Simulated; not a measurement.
Consider the reaction energy. Reaction: Cs(BN)8 (Cm) + Cs (bcc) → 2 Cs(BN)4 (P6₃/mmc). The sign is products less reactants.

Cs(BN)4 (P6₃/mmc but for tiny shifts, which leave the relaxed cell in Amm2), 18 atoms in the cell; this is a structure built by hand that this text hasn't matched to a measured one, k-point mesh 8×8×3 on the run's own vectors.
```
CELL_PARAMETERS angstrom
      0.00000     2.51105     4.34926
      0.00000     2.51105    -4.34926
    -16.03353     0.00000     0.00000
ATOMIC_POSITIONS crystal
  B  0.99935 0.00065 0.00000
  N  0.66592 0.83439 0.00000
  N  0.99909 0.00091 0.50000
  B  0.66566 0.83373 0.50000
  B  0.49915 0.50085 0.00000
  N  0.16561 0.33408 0.00000
  N  0.49920 0.50080 0.50000
  B  0.16627 0.33434 0.50000
  B  0.49874 0.00065 0.00000
  N  0.16581 0.83419 0.00000
  N  0.49940 0.00091 0.50000
  B  0.16586 0.83414 0.50000
  B  0.99935 0.50126 0.00000
  N  0.66592 0.33408 0.00000
  N  0.99909 0.50060 0.50000
  B  0.66566 0.33434 0.50000
  Cs 0.83271 0.16729 0.25000
  Cs 0.83271 0.16729 0.75000
```

Cs(BN)8 (Cm), 17 atoms in the cell; this is a structure built by hand that this text hasn't matched to a measured one; metallic (partly filled levels) with PBE, k-point mesh 8×8×4 on the run's own vectors.
```xyz
17
Lattice="4.3460 -2.5095 0.0030 -4.3460 -2.5095 -0.0030 -0.0064 0.0000 -11.0838" Properties=species:S:1:pos:R:3 pbc="T T T"
B     -4.3680    -2.5095     0.3381
N     -0.7474    -3.7648     0.3297
N     -4.3360    -2.5095    -7.3954
B     -0.7128    -3.7634    -7.4035
B     -0.0230    -2.5095     0.3206
N     -0.7474    -1.2541     0.3297
N      0.0108    -2.5095    -7.4085
B     -0.7128    -1.2555    -7.4035
B     -2.1964    -3.7634     0.3402
N     -2.9200    -2.5095     0.3446
N     -2.1620    -3.7648    -7.3939
B     -2.8863    -2.5095    -7.3851
B     -2.1964    -1.2556     0.3402
N      1.4267    -2.5095     0.3315
N     -2.1620    -1.2541    -7.3939
B      1.4587    -2.5095    -7.4025
Cs     2.8954    -2.5095    -3.5398
```

Cs (bcc, Im-3m), 1 atom in the cell, k-point mesh 14×14×14 on the run's own vectors. Conventional cell: a = b = c = 6.0402 Å, α = β = γ = 90.00°.

Computed with an electronic-structure code (plane waves, PAW), the program's default PAW set, cutoff 420 eV, 500 eV for r2SCAN. The structures are at rest with PBE+D3(BJ); other levels are single points on them. Neutral cells; Fermi-Dirac smearing of at most 0.10 eV in the solids, energies taken to zero width. The lattices are those relaxed with PBE+D3(BJ), so at other levels the solids can be strained, which adds to the spread. Larger cells are relaxed on a coarser mesh till forces fall under 0.03 eV/Å, which some starts already meet. A dispersion term (D3(BJ), or D4 for r2SCAN) was computed beside these levels and is taken off wherever the name lacks it. No zero-point or thermal terms. Cells are local rest points, mostly with their start's symmetry. The runs are scalar-relativistic, without spin-orbit coupling.

What value does r2SCAN+D4 give?

0.41 eV, for Cs(BN)8 (Cm) + Cs (bcc) → 2 Cs(BN)4 (P6₃/mmc).

List the value at the remaining levels and say how far they part.


| Method | value (eV) | less r2SCAN+D4 |
|---|---|---|
| PBE | 0.08 | -0.33 |
| PBE+D3(BJ) | 0.31 | -0.10 |

The levels shown span 0.33 eV, from PBE (0.08) to r2SCAN+D4 (0.41).

The program is an electronic-structure code.
